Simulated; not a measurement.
**Bi2Te3 with two functionals, two layers a cell, second shifted by a/√3 one way, start P-3m1**

Consider Bi2Te3 in the Bi2Te3 type structure (space group R-3m, No. 166; a = 4.387 Å, c = 30.286 Å (hexagonal axes)).

(Cell as relaxed with PBE-D3(BJ).)

Levels (PAW): PBE-D3(BJ) (420 eV, no spin-orbit coupling); r2SCAN+rVV10 (500 eV, no SOC).

Each level relaxes its own structure.

```csv
base,PBE-D3(BJ),r2SCAN+rVV10
volume per atom,33.65 Å³,34.99 Å³
lattice parameter a,4.387 Å,4.395 Å
band gap,0.26 eV,0.68 eV
```

It is then changed as follows: the layers are restacked (two layers a cell, second shifted by a/√3 one way, start P-3m1; a/√3 is a third of the long diagonal of a hexagonal layer's cell, and shifts in brackets are in units of the in-plane vectors) and relaxed with the P-3m1 symmetry kept. This hypothetical stacking has Te directly above Te in every second gap between layers, and the symmetry keeps the layers from sliding off it.

```json
[
 {"quantity": "shift of the gap caused by the change", "PBE-D3(BJ)": "+0.25 eV", "r2SCAN+rVV10": "…"},
 {"quantity": "band gap", "PBE-D3(BJ)": "0.51 eV", "r2SCAN+rVV10": "…"},
 {"quantity": "volume per atom", "PBE-D3(BJ)": "35.39 Å³", "r2SCAN+rVV10": "…"}
]
```

Problem. Given the PBE-D3(BJ) results, estimate those of r2SCAN+rVV10.

Solution. 
- shift of the gap caused by the change, r2SCAN+rVV10: +0.16 eV
- band gap, r2SCAN+rVV10: 0.84 eV
- volume per atom, r2SCAN+rVV10: 36.58 Å³

PBE-D3(BJ)'s shift of the gap caused by the change lies 0.085 eV above r2SCAN+rVV10's; PBE-D3(BJ)'s band gap lies 0.33 eV below r2SCAN+rVV10's; PBE-D3(BJ)'s volume per atom lies 1.19 Å³ below r2SCAN+rVV10's (3.2 %). Neither level is exact; r2SCAN+rVV10 is the comparison here, not a measurement.

Spin-orbit coupling, missing from the scalar runs, can matter with Bi and Te. Stability against distortions was not tested. Bi2Te3 is a narrow-gap semiconductor whose band edges at Γ are inverted by spin-orbit coupling, so these scalar gaps should not be set against measured ones.
